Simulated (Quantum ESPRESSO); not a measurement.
A self-consistent single point of BeO (P3m1, 4 atoms in the cell) with Quantum ESPRESSO.

Level of theory: PBE, PseudoDojo standard norm-conserving (PBE) pseudopotentials (plane waves; Quantum ESPRESSO).

The change in words: 1 x 1 x 1 supercell, one O atom moved by 0.02 angstrom along z. Reference geometry:
```xyz
4
Lattice="2.6919 0.0000 0.0000 -1.3459 2.3313 0.0000 0.0000 0.0000 4.3669" Properties=species:S:1:pos:R:3 pbc="T T T"
Be     1.3460     0.7771     2.1834
Be     0.0000     1.5542     0.0000
O      1.3460     0.7771     3.8341
O      0.0000     1.5542     1.6507
```

Reference input (self-consistent single point, DFT, PBE, plane waves, PseudoDojo standard norm-conserving (PBE) pseudopotentials): ecutwfc = 90 Ry; occupations = smearing; smearing = fermi-dirac; degauss = 0.0036749 Ry; potentials = {Be: Be.upf, O: O.upf}; K_POINTS = automatic 8 8 5 0 0 0; conv_thr = 1e-09 Ry. This run's input differs from it in these lines:

```diff
@@ -28,3 +28,3 @@
 O     0.6666666667    0.3333333333    0.8780000000
-O     0.3333333333    0.6666666667    0.3780000000
+O     0.3333333333    0.6666666667    0.3825800000
 K_POINTS {automatic}
```

Log, with long lists cut:

```
     Self-consistent Calculation

     iteration #  1     ecut=    90.00 Ry     beta= 0.70

     total energy              =    -122.25178262 Ry
     estimated scf accuracy    <       0.54802620 Ry

     iteration #  2     ecut=    90.00 Ry     beta= 0.70

     total energy              =    -122.40930612 Ry
     estimated scf accuracy    <       0.27436057 Ry

     iteration #  3     ecut=    90.00 Ry     beta= 0.70

     total energy              =    -122.45760633 Ry
     estimated scf accuracy    <       0.00260146 Ry

   [... 6 blocks of this kind left out ...]

     iteration # 10     ecut=    90.00 Ry     beta= 0.70

     total energy              =    -122.45828572 Ry
     estimated scf accuracy    <          1.8E-09 Ry

     iteration # 11     ecut=    90.00 Ry     beta= 0.70
     End of self-consistent calculation

     the Fermi energy is     8.2409 ev

!    total energy              =    -122.45828572 Ry
     estimated scf accuracy    <          6.7E-12 Ry
     smearing contrib. (-TS)   =       0.00000000 Ry
     internal energy E=F+TS    =    -122.45828572 Ry

     convergence has been achieved in  11 iterations

     Forces acting on atoms (cartesian axes, Ry/au):

     atom    1 type  1   force =     0.00000000    0.00000000    0.00500374
     atom    2 type  1   force =     0.00000000   -0.00000000    0.00288312
     atom    3 type  2   force =     0.00000000    0.00000000    0.00794842
     atom    4 type  2   force =     0.00000000    0.00000000   -0.01583529

     Total force =     0.018636     Total SCF correction =     0.000001

          total   stress  (Ry/bohr**3)                   (kbar)     P=       48.34
   0.00033737   0.00000000   0.00000000           49.63        0.00        0.00
   0.00000000   0.00033737  -0.00000000            0.00       49.63       -0.00
   0.00000000  -0.00000000   0.00031103            0.00       -0.00       45.75

   JOB DONE.
```

The run converged in 11 iterations. Against the reference run the free energy goes up by 1.1 meV/atom, the pressure stays near 4.83 GPa while the zz stress (positive for compression) goes from 5.04 to 4.58 GPa, the largest force goes from 0.004 to 0.407 eV/Å and the gap on the mesh goes from 7.747 to 7.702 eV.

The starting cell has typed, rounded lattice constants, without a prior relaxation at this level. Its lattice was rescaled by up to half a per cent. For this run, on top of that: 1 x 1 x 1 supercell, one O atom moved by 0.02 angstrom along z. With a pressure of about 5 GPa the cell is away from its equilibrium volume at this level.
